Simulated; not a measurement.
Na on the Ga site in wurtzite GaN: one set of geometries, relaxed with PBE, evaluated (PAW, plane waves to 420 eV, 500 eV under r2SCAN) with PBE, r2SCAN.

Details: 96-site cell; 2×2×2 shifted k-points; start: the Ga site; charged states image-corrected; not converged in cell size; flagged in the runs: a host whose relaxation on this sampling wasn't shown to rest, a strain field that reaches the edge of the cell.

```csv
quantity,PBE,r2SCAN
host gap (eV),1.71,?
ε(+1/0) above the VBM (eV),not bound,not settled
ε(−1/−2) above the VBM (eV),0.92,?
largest moment on one atom at charge −1 (μB),0.21,?
```

Q: Given the lower rungs, what does r2SCAN give?

A: 
- host gap (eV), r2SCAN: 2.12
- ε(−1/−2) above the VBM (eV), r2SCAN: 0.99
- largest moment on one atom at charge −1 (μB), r2SCAN: 0.25

"Not bound" means that the carrier spreads over host band states in this cell; a shallow level, bound over tens of ångströms, can't be resolved here.

The program is an electronic-structure code.
